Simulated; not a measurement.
The slab is beta-cristobalite SiO2(111) with single silanols, 2x2 cell, lowest Si atoms H-capped and held; cell 10.3 x 10.3 Å at 60°; in-plane lattice constant set by hand; about 7 Å thick over its heavy atoms, 24 atoms held. Computed with PBE-D3(BJ) (plane waves to 420 eV, PAW). Sampling: 1x1x1 k points. The slab states were run without spin polarisation. Slab thickness, cell and mesh are as stated and are not converged limits. No zero-point or entropy terms are included. Relaxed states are local minima reached from one prepared geometry each.

One AlCl3 a cell is brought to beta-cristobalite SiO2(111) with single silanols. Relaxed result near the molecule:

| atom | x (Å) | y (Å) | z (Å) |
|---|---|---|---|
| H(49) | 5.380 | 8.221 | 9.740 |
| O(50) | 7.751 | 4.202 | 9.230 |
| H(51) | 7.449 | 3.322 | 9.532 |
| H(53) | 12.222 | 4.435 | 9.855 |
| H(55) | 10.147 | 7.922 | 9.671 |
| Al(a0) | 8.225 | 5.196 | 10.784 |
| Cl(a1) | 6.980 | 6.913 | 10.790 |
| Cl(a2) | 7.850 | 3.672 | 12.192 |
| Cl(a3) | 10.285 | 5.779 | 10.600 |

Q: What is the adsorption energy against the free AlCl3 and the slab before, and how much of it is dispersion?

A: -1.62 eV (negative: bound); the D3 term gives -0.44 eV of it. Bonds to the surface: O(50)-Al(a0) 1.91 Å.

Here AlCl3 is the monomer. The cristobalite slab is an idealised model of a hydroxylated silica surface, not a relaxed bulk phase.
